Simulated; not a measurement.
# A computed series for Na: response to strain

The parent structure is Na in the bcc (W type) structure (space group Im-3m, No. 229; a = 4.1735 Å; relaxed with 0.1 eV smearing). Axes: x, y, z lie along the cube axes.

Strains are applied to the cell and any free atomic positions relax.

All numbers come from PBEsol, no SOC.

Notes on the quantities. pressure: mean of the normal stresses, compression positive; energy relative to the base: free energy F.

```
change                          pressure  energy relative to the base  volume per atom
------------------------------  --------  ---------------------------  ---------------
base                             0.0 GPa                   0 meV/atom         36.35 Å³
uniaxial strain ε_zz = −3.00 %   0.3 GPa                +1.0 meV/atom         35.26 Å³
uniaxial strain ε_zz = −2.50 %   0.2 GPa                +0.7 meV/atom         35.44 Å³
uniaxial strain ε_zz = −1.50 %   0.1 GPa                +0.2 meV/atom         35.80 Å³
uniaxial strain ε_zz = −1.00 %   0.1 GPa                +0.1 meV/atom         35.98 Å³
uniaxial strain ε_zz = −0.50 %   0.0 GPa                 0.0 meV/atom         36.16 Å³
uniaxial strain ε_zz = +0.50 %   0.0 GPa                 0.0 meV/atom         36.53 Å³
uniaxial strain ε_zz = +1.00 %  -0.1 GPa                +0.1 meV/atom         36.71 Å³
uniaxial strain ε_zz = +1.50 %  -0.1 GPa                +0.2 meV/atom         36.89 Å³
uniaxial strain ε_zz = +3.00 %       ___                          ___         37.44 Å³
```

**Question.** Some entries are withheld; estimate them.

**Answer.** 
- uniaxial strain ε_zz = +3.00 %, pressure: -0.2 GPa
- uniaxial strain ε_zz = +3.00 %, energy relative to the base: +0.9 meV/atom

Whether these cells are dynamically stable was not tested.
